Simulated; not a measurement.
## Habitual settings against a tight run: AlRu (P1, 2 atoms in the cell)

Self-consistent single point.

```
CELL_PARAMETERS angstrom
      2.98250     0.00000     0.00000
      0.00000     2.98250     0.00000
      0.00000     0.00000     2.98250
ATOMIC_POSITIONS crystal
  Al 0.98973 0.00129 0.99590
  Ru 0.51027 0.49871 0.50410
```

Computed with PBEsol, default PAW files made with PBE (plane waves).

Base settings: basis.ecutwfc = 420 eV; kpoints.mp_grid.grid = 9 9 9; hamiltonian.xc = pbesol; hamiltonian.pseudopotentials = {kind: paw} (the program's default PAW files); scf.occupations.method = gaussian; scf.occupations.width = 0.1 eV.

Tight run (finer mesh or higher cutoff; not a proven limit): basis.ecutwfc: 420 eV → 590 eV; kpoints.mp_grid.grid: 9 9 9 → 13 13 13; scf.convergence.dr2_threshold: default (1e-07 eV) → 1e-09 eV. It gave Fermi level (on the code's own zero) 16.20 eV; pressure -1.09 GPa; largest force (vector length) 0.524 eV/Å.

Quick runs, as changes from the base:
- A: the base itself
- B: basis.ecutwfc: 420 eV → 210 eV; kpoints.mp_grid.grid: 9 9 9 → 4 4 4; scf.occupations.method: gaussian → fermi_dirac; scf.occupations.width: 0.1 eV → 0.136 eV
- C: basis.ecutwfc: 420 eV → 210 eV; kpoints.mp_grid.grid: 9 9 9 → 2 2 2; scf.occupations.method: gaussian → methfessel_paxton; scf.occupations.width: 0.1 eV → 0.5 eV
- D: basis.ecutwfc: 420 eV → 210 eV; kpoints.mp_grid.grid: 9 9 9 → 8 8 8; hamiltonian.xc: pbesol → lda; kpoints.mp_grid.shift: default → 0.5 0.5 0.5 [LDA (PW92)]
- E: basis.ecutwfc: 420 eV → 335 eV; kpoints.mp_grid.grid: 9 9 9 → 6 6 6; scf.occupations.width: 0.1 eV → 0.136 eV
- F: basis.ecutwfc: 420 eV → 250 eV; kpoints.mp_grid.grid: 9 9 9 → 6 6 6; scf.occupations.width: 0.1 eV → 0.272 eV

Energies are extrapolated to zero smearing width, which holds to low order in the width alone.

Dashes: energy of D, another energy zero.

† marks runs with another functional, U, potentials or spin treatment: their distance from the tight run is not a convergence error alone.

The count of work is k-points × plane waves × bands × iterations; it is no time. 

Pressures in the table are the program's without its Pulay estimate, at a fixed set of plane waves; the tight run's value above holds the estimate.

The starting cell comes from a database of computed structures (which also holds hypothetical and non-ambient phases and stackings), without a prior relaxation at this level. Its atoms were displaced at random from the sites of space group no. 221. Spin polarisation is off.

```
run  energy less tight (meV/atom)  pressure less tight (GPa)  largest miss in a force vector (eV/Å)  count of work / tight
---  ----------------------------  -------------------------  -------------------------------------  ---------------------
A                             3.7                      -0.04                                  0.003                   0.19
B                          3047.2                    -187.15                                  0.097                 0.0069
C                          3990.1                    -197.57                                  0.135                 0.0021
D†                              –                    -193.82                                  0.159                  0.049
E                            20.8                      -2.48                                  0.002                  0.044
F                           819.7                     -60.72                                  0.091                  0.030
```

Among the runs at the tight run's level, the energy misses run from 3.7 to 3990.1 meV/atom.

Keys are those of the program.
